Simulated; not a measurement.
Take ZnS in the wurtzite structure (space group P6_3mc, No. 186; a = 3.8451 Å, c = 6.3057 Å) as the base. Axes: x lies along a and z along c of the hexagonal cell.

It is then changed as follows: the cell is stretched by 2.68 % along x with no lateral relaxation; the atoms relax in the strained cell.

Levels (PAW, earlier PAW set): PBE (420 eV, no spin-orbit coupling); r2SCAN (500 eV, no spin-orbit coupling).

The geometry is relaxed with PBE.

| Item | Result |
|---|---|
| PBE electron mass | 0.16, 0.17, 0.17 mₑ (at Γ) |
| PBE lowest conduction level above the VBM at special points | Γ 1.94 eV; Z 3.30 eV; Y 3.41 eV; T 3.45 eV |
| PBE width of the top valence band | 1.93 eV |
| PBE hole mass | 0.17, 1.6, 1.7 mₑ (at Γ) |

With r2SCAN at the same geometry, the electron mass (principal values) changes from 0.16, 0.17, 0.17 mₑ (at Γ) to 0.18, 0.19, 0.20 mₑ (at Γ); the lowest conduction level above the VBM at special points becomes Γ 2.49 eV; Z 3.82 eV; Y 3.78 eV; T 3.86 eV (PBE: Γ 1.94 eV; Z 3.30 eV; Y 3.41 eV; T 3.45 eV); the width of the top valence band goes up by 0.05 eV to 1.98 eV; the hole mass (principal values) becomes 0.19, 1.6, 1.7 mₑ (at Γ) (PBE: 0.17, 1.6, 1.7 mₑ (at Γ)).

Single points use the geometry relaxed with PBE. The levels and masses belong to the bands next to the band gap. Masses are band curvatures over ±0.01 Å⁻¹ around the edge. No phonon test of stability was made. Labels are those of the standard path for the cell's own space group.
